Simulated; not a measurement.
# Formation enthalpy of antifluorite K2S: levels of theory against measurement

Reference value: -1.31 eV/atom (measured, 298 K, not corrected to a static lattice; as tabulated in Zhang et al. (2018), doi:10.1038/s41524-018-0065-z).

```tsv
level (code)	value (eV/atom)	difference (eV/atom)
LDA	-1.150	+0.160
PBE	-1.077	+0.233
PBEsol	-1.080	+0.230
```

The best agreement in this table is that of LDA (+0.160 eV/atom). Farthest off: PBE (+0.233 eV/atom), PBEsol (+0.230 eV/atom). Of these only LDA lands within 0.2 eV/atom.

The measured value isn't corrected to a static lattice, so vibrations enter the comparison.  Each level is taken at its own relaxed cell. The program's density-functional and Hartree–Fock values are scalar-relativistic unless marked +SOC, with PAW data made under PBE.

Differences are worked out from the printed values.

The program is an electronic-structure code.
